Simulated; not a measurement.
CsPbBr3, pressure series

The reference is CsPbBr3 in the cubic perovskite structure (space group Pm-3m, No. 221; a = 6.0028 Å).

Cell and atoms are relaxed at each pressure.

Calculations: PBE (plane waves to 420 eV, PAW, no SOC), earlier PAW set.

Notes on the quantities. enthalpy: H = E + PV relative to the base's energy.

| change | band gap | lattice parameter a | enthalpy |
|---|---|---|---|
| base | 1.79 eV | 11.344 bohr | – |
| pressure −2 GPa | 2.17 eV | 11.948 bohr | -0.58 eV/atom |
| pressure −1 GPa | 1.98 eV | 11.581 bohr | -0.28 eV/atom |
| pressure 3 GPa | 1.30 eV | 10.895 bohr | +0.76 eV/atom |
| pressure 7 GPa | 0.74 eV | [?] | +1.66 eV/atom |
| pressure 15 GPa | zero | 10.078 bohr | +3.28 eV/atom |
| pressure 30 GPa | zero | [?] | +5.90 eV/atom |
| pressure 50 GPa | zero | 9.189 bohr | +8.95 eV/atom |
| pressure 75 GPa | zero | 8.859 bohr | +12.33 eV/atom |

Task: Complete the table.

Result: 
- pressure 7 GPa, lattice parameter a: 10.529 bohr
- pressure 30 GPa, lattice parameter a: 9.590 bohr

The mesh was chosen for an insulator and is coarse for the gapless case. Spin-orbit coupling, missing from the scalar runs, can matter with Pb. Load acts through the strain it causes; cell and atoms are relaxed under it. Stability against distortions was not tested. Competing high-pressure phases were not computed. All final runs are without spin polarisation. Many cubic perovskites are stable only at high temperature; tilts and polar distortions were not tested. This is not the structure that CsPbBr3 has at room temperature and ambient pressure. A zero or small gap of CsPbBr3 under pressure 15 GPa, CsPbBr3 under pressure 30 GPa and CsPbBr3 under pressure 50 GPa can be the functional's error rather than a property of the material.

The program is an electronic-structure code.
